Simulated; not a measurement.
# LiAlO₂ (R-3m, No. 166, 4 atoms in the cell; start mp-8001; a measured phase of this formula has another space group)

Computed with LDA (plane waves, PAW).

Settings: plane-wave cutoff 500 eV, 16×16×16 k mesh, gaussian smearing 0.02 eV, scalar-relativistic PAW data made under PBE.

Cell (relaxed at this level):

Space group R-3m, hexagonal axes (No. 166); a = b = 2.7724 Å, c = 13.9439 Å, α = β = 90.00°, γ = 120.00°

| atom | site | symmetry | x | y | z |
|---|---|---|---|---|---|
| Li | 3a | -3m | 0.0000 | 0.0000 | 0.0000 |
| Al | 3b | -3m | 0.0000 | 0.0000 | 0.5000 |
| O | 6c | 3m | 0.0000 | 0.0000 | 0.2394 |
(The calculation used a cell of 4 atoms; values per cell refer to that cell.)

```
Property                       Result
--------  ---------------------------
band gap  6.85 eV (on the SCF k mesh)
```

Note: the relaxation could not lower the start's symmetry, so the cell can be a saddle point above a distorted one.

Cost on a shared machine: roughly 40 core-seconds.

A start named mp-… is a Materials Project structure, which need not be a measured phase.
